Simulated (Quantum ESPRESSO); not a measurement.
**Quick settings and what they miss: ZnAu (P1, 2 atoms in the cell)**

Self-consistent single point.

```yaml
crystal:
  lattice:
    - [3.15005, 0.00000, 0.00000]
    - [0.00000, 3.15005, 0.00000]
    - [0.00000, 0.00000, 3.15005]
  atoms:
    - { symbol: Zn, position: [0.49965, 0.48460, 0.48091] }
    - { symbol: Au, position: [0.00035, 0.01540, 0.01909] }
```

Method: PBEsol, PSlibrary ultrasoft (PBE) pseudopotentials (plane waves; Quantum ESPRESSO).

Base settings: ecutwfc = 50 Ry; ecutrho = 450 Ry; occupations = smearing; smearing = mp; degauss = 0.0099958 Ry; input_dft = pbesol; potentials = {Zn: Zn.pbe-dn-rrkjus_psl.1.0.0.UPF, Au: Au.pbe-n-rrkjus_psl.1.0.0.UPF}; K_POINTS = automatic 8 8 8 0 0 0; conv_thr = 1e-10 Ry.

Tight run (finer mesh or higher cutoff; not a proven limit): ecutwfc: 50 Ry → 70 Ry; ecutrho: 450 Ry → 630 Ry; conv_thr: 1e-10 Ry → 7.3e-11 Ry; K_POINTS: automatic 8 8 8 0 0 0 → automatic 11 11 11 0 0 0. It gave Fermi level (on the code's own zero) 14.19 eV; pressure -1.42 GPa; largest force (vector length) 0.548 eV/Å.

Quick runs, as changes from the base:
- A: the base itself
- B: ecutwfc: 50 Ry → 40 Ry; ecutrho: 450 Ry → 360 Ry; K_POINTS: automatic 8 8 8 0 0 0 → automatic 2 2 2 1 1 1
- C: ecutwfc: 50 Ry → 30 Ry; ecutrho: 450 Ry → 270 Ry; K_POINTS: automatic 8 8 8 0 0 0 → automatic 3 3 3 0 0 0
- D: ecutwfc: 50 Ry → 25 Ry; ecutrho: 450 Ry → 225 Ry; K_POINTS: automatic 8 8 8 0 0 0 → automatic 4 4 4 1 1 1
- E: ecutwfc: 50 Ry → 25 Ry; ecutrho: 450 Ry → 225 Ry; K_POINTS: automatic 8 8 8 0 0 0 → automatic 2 2 2 0 0 0
- F: ecutwfc: 50 Ry → 30 Ry; ecutrho: 450 Ry → 270 Ry; smearing: mp → cold; degauss: 0.0099958 Ry → 0.019992 Ry; conv_thr: 1e-10 Ry → 7.3e-05 Ry; K_POINTS: automatic 8 8 8 0 0 0 → automatic 1 1 1 1 1 1

Energies are extrapolated to zero smearing width, which holds to low order in the width alone (under cold and Methfessel-Paxton smearing the free energy itself is taken).

Dashes: pressure of F, not trusted under this conv_thr with d or f elements.

The count of work is k-points × plane waves × bands × iterations; it is no time. 

The starting cell comes from a database of computed structures (which also holds hypothetical and non-ambient phases and stackings), without a prior relaxation at this level. Its atoms were displaced at random from the sites of space group no. 221.

| run | energy less tight (meV/atom) | pressure less tight (GPa) | largest miss in a force vector (eV/Å) | count of work / tight |
|---|---|---|---|---|
| A | 75.0 | -0.11 | 0.021 | 0.23 |
| B | 927.5 | 14.34 | 0.045 | 0.0024 |
| C | 689.0 | -43.74 | 0.057 | 0.0064 |
| D | 3073.8 | -162.14 | 0.223 | 0.0095 |
| E | 3365.0 | -165.01 | 0.175 | 0.0027 |
| F | 9675.2 | – | 1.698 | 0.00051 |

Among the runs at the tight run's level, the energy misses run from 75.0 to 9675.2 meV/atom.
